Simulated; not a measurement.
# Worked sum: reaction energy

Subject: the reaction energy. Reaction: 1/2 H2 (gas) + H2O (gas) → H3O (Pmn2₁). Negative: the products are lower in energy.

H3O (Pmn2₁), 8 atoms in the cell; this is a structure built by hand that this text hasn't matched to a measured one. Conventional cell: a = 3.694 Å, b = 3.748 Å, c = 6.133 Å, α = β = γ = 90.00°.

Setting: static, neutral cells (PAW) whose structures rest at the PBE+D3(BJ) level. The program runs with its default PAW set. Other levels take these structures, unless marked own geometry.

Total energies of the cells in eV, at zero smearing width. They compare only within one column; the weights balance every element.

| cell | atoms | weight | PBE+D3(BJ) | r2SCAN+D4 (own geometry) |
|---|---|---|---|---|
| H3O (Pmn2₁) | 8 | +1 | -1226.74474 | -1228.65397 |
| H2 (gas) | 2 | −1 | -31.74691 | -31.89183 |
| H2O (gas) | 3 | −2 | -599.23131 | -600.37034 |

PBE+D3(BJ): (-1226.74474) − (-31.74691) − 2 × (-599.23131) = 3.465 eV; dividing by 2 gives 1.73 eV.

r2SCAN+D4 (own geometry): (-1228.65397) − (-31.89183) − 2 × (-600.37034) = 3.979 eV; dividing by 2 gives 1.99 eV.

What follows from the PBE+D3(BJ) value: Per mole of the reaction as written, 1.732 eV × 96.485 = 167.1 kJ.
